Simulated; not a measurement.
## HgBr (I4/mmm, No. 139): properties by level of theory

```tsv
level (code)	equilibrium lattice constant a (Å)	lattice parameter c (Å)
PBE	4.958	…
PBE-D4	4.651	11.282
r²SCAN	…	11.277
```

Q: What belongs in the gaps?

A: 
- PBE, lattice parameter c (Å): 11.313
- r²SCAN, equilibrium lattice constant a (Å): 4.736

The program's density-functional and Hartree–Fock values are scalar-relativistic unless marked +SOC, with PAW data made under PBE.
